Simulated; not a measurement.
The relaxed structure of a cell with a dislocation dipole in Li (bcc) follows.

```xyz
72
Lattice="33.661 0.000 0.165 16.830 14.576 -1.529 0.000 0.000 2.975" Properties=species:S:1:pos:R:3 pbc="T T T"
Li     4.381     2.495    -0.063
Li     7.102     2.494     1.183
Li     0.245    -0.006    -0.147
Li     3.043     0.006     0.919
Li     5.776    -0.002     2.125
Li    35.268     2.430     1.975
Li    12.523     2.554     0.816
Li    15.268     2.553     2.049
Li     8.483     0.008     0.394
Li    11.200     0.021     1.605
Li    13.901     0.068     2.864
Li     9.816     2.476     2.424
Li    12.718     7.489    -1.542
Li    15.511     7.445    -0.590
Li     8.446     4.971     0.151
Li    11.238     5.027     2.069
Li    14.004     5.037     3.209
Li     9.799     7.463     1.088
Li    20.850     2.363     1.212
Li    23.701     2.268     2.101
Li    16.626     0.053     1.102
Li    19.392     0.002     2.233
Li    22.234    -0.066     3.184
Li    18.037     2.485     3.182
Li    21.108     7.173    -1.661
Li    23.880     7.112    -0.603
Li    16.774     4.973     1.284
Li    19.565     4.835     2.254
Li    22.367     4.702     3.184
Li    18.313     7.313     0.344
Li    21.247    12.091    -1.493
Li    23.975    12.080    -0.283
Li    17.014     9.785    -1.607
Li    19.824     9.660    -0.609
Li    22.590     9.595     0.514
Li    18.481    12.142     0.348
Li    29.531     2.324     0.343
Li    32.428     2.330     1.057
Li    25.157    -0.067     0.918
Li    28.070    -0.020     1.574
Li    31.002    -0.025     2.209
Li    26.600     2.324     2.808
Li    29.443     7.163    -0.492
Li    32.196     7.148     0.775
Li    25.159     4.660     1.158
Li    28.073     4.682     1.536
Li    30.963     4.684     2.076
Li    26.648     7.126     0.560
Li    29.397    12.137    -0.799
Li    32.097    12.145     0.458
Li    25.330     9.595    -1.243
Li    28.037     9.670     0.077
Li    30.750     9.642     1.360
Li    26.680    12.120     0.972
Li    37.773     7.375    -0.219
Li    40.580     7.458     0.658
Li    33.768     4.766    -0.003
Li    36.570     4.905     0.938
Li     5.692     4.993     1.826
Li    34.973     7.238     1.822
Li    37.627    12.148    -0.250
Li    40.526    12.172     0.547
Li    33.476     9.648    -0.352
Li    36.256     9.712     0.760
Li    39.101     9.810     1.681
Li    34.829    12.138     1.662
Li    46.371    12.212    -1.135
Li    15.636    12.215    -0.598
Li    41.995     9.827    -0.564
Li    11.264     9.820    -0.209
Li    14.165     9.880     0.481
Li    43.459    12.169     1.182
```

k-points: Γ-centred 1×2×13 mesh; occupations: Fermi-Dirac, 0.10 eV; spin polarisation not allowed. Spin-orbit coupling is left out.

**Question.** What energy per length of line does PBE give over the perfect cell, and how are the core atoms bonded?

**Answer.** 
- energy over the perfect cell per length of line (core and elastic energy of this array) = 0.038 eV/Å
- number of neighbours within 3.540 Å = 11 for 1 atom, 12 for 38 atoms, 13 for 19 atoms, 14 for 14 atoms
- mean Li-Li distance (least to greatest) = 3.125 Å (2.930 to 3.537)
